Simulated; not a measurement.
Start from MgO in the rock salt structure (space group Fm-3m, No. 225; a = 4.254 Å). Axes: x, y, z lie along the cube axes.

Computed with Kohn–Sham DFT with the PBE functional, run with PAW and 420 eV plane waves, no spin-orbit coupling, earlier PAW set.

A first run, uniaxial strain ε_zz = +2.37 %, gives secant values C11 ≈ 230 GPa and C12 ≈ 86 GPa from its stress. A second run applies biaxial strain +2.82 %, plane normal [001], relaxed out of plane.

Question: What does linear elasticity predict for −ε⊥/ε∥ in the second run, and what does the run give?

Answer: Linear elasticity: 2 C12/C11 = 0.75. The run gives 0.62; any difference comes from nonlinear terms at these strains and numerical noise.

No phonon test of stability was made.
